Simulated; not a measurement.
Given:

End structure of the (100) surface of fcc Ir in its 1x1 cell (the real clean face reconstructs):

```
CELL_PARAMETERS angstrom
      2.73720     0.00000     0.00000
      0.00000     2.73720     0.00000
      0.00000     0.00000    25.00000
ATOMIC_POSITIONS crystal
  Ir 0.50000 0.50000 0.38691
  Ir 0.00000 0.00000 0.46035
  Ir 0.50000 0.50000 0.53965
  Ir 0.00000 0.00000 0.61309
```

Set-up: 4 atoms, 5.8 Å thick at the start (thin: gaps and levels are the slab's own); mesh 10x10x1; 0.1 eV smearing; dipole correction on; all atoms relaxed; start symmetry kept, larger cells not searched; no spin, no spin-orbit, no U.

Question: What is the computed work function of the top face (unnamed code with PBE)?

Answer: 5.56 eV
